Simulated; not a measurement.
Calculation: PBE with D3(BJ) dispersion (plane waves to 420 eV, PAW).

Host crystal: alpha cristobalite, with a band gap (PBE, scalar-relativistic without spin-orbit coupling).

Plane-averaged electrostatic potential energy along the normal, in eV from the highest filled level, for SiH4 on the (101) surface of alpha cristobalite (a metastable polymorph) (every outer O closed by H; a constructed slab, bottom: O), one in a cell of 44 Å², started at the site 'top H':

```csv
z (Å),V (eV)
5.51,7.58
5.80,7.58
6.09,7.58
6.38,7.58
6.67,7.58
6.96,7.58
7.25,7.58
7.54,7.58
7.83,7.58
8.12,7.58
8.41,7.57
8.70,7.56
8.99,7.52
9.28,7.42
9.57,7.05
9.86,6.08
10.15,4.62
10.44,3.62
10.73,4.06
11.02,4.37
11.31,1.66
11.60,-2.06
11.89,-4.62
12.18,-5.26
12.47,-4.38
12.76,-3.40
13.05,-1.45
13.34,0.82
13.63,2.74
13.92,4.04
14.21,5.14
14.50,5.37
14.79,4.93
15.08,3.78
15.37,2.42
15.66,0.33
15.95,-2.60
16.24,-4.30
16.53,-4.83
16.82,-5.12
17.11,-3.79
17.40,-1.08
17.69,2.74
17.98,4.37
18.27,3.75
18.56,3.67
18.85,4.86
19.14,6.46
19.43,7.09
19.72,6.97
20.01,6.11
20.30,5.31
20.59,4.89
20.88,4.32
21.17,4.16
21.46,4.76
21.75,6.06
22.04,6.51
22.33,6.78
22.62,7.26
22.91,7.44
23.20,7.52
23.49,7.55
23.78,7.56
24.07,7.56
24.36,7.56
24.65,7.56
24.94,7.56
25.23,7.56
25.52,7.57
25.81,7.57
26.10,7.57
26.39,7.57
26.68,7.57
```

Slab: 35 atoms, 9.2 Å thick at the start with caps and adatoms under the adsorbate (thin: gaps and levels are the slab's own); k 4x3x1, smearing 0.01 eV, dipole-corrected; 15 atoms held, the rest relaxed; no symmetry held; no spin, no spin-orbit, no U. At the end no host atom lies within bonding distance. In D3-corrected PBE it is, or lies within 0.03 eV of, the lowest of the starts that converged.

The vacuum level lies 7.57 eV above the highest filled level over the top face and 7.58 eV above it under the bottom face.
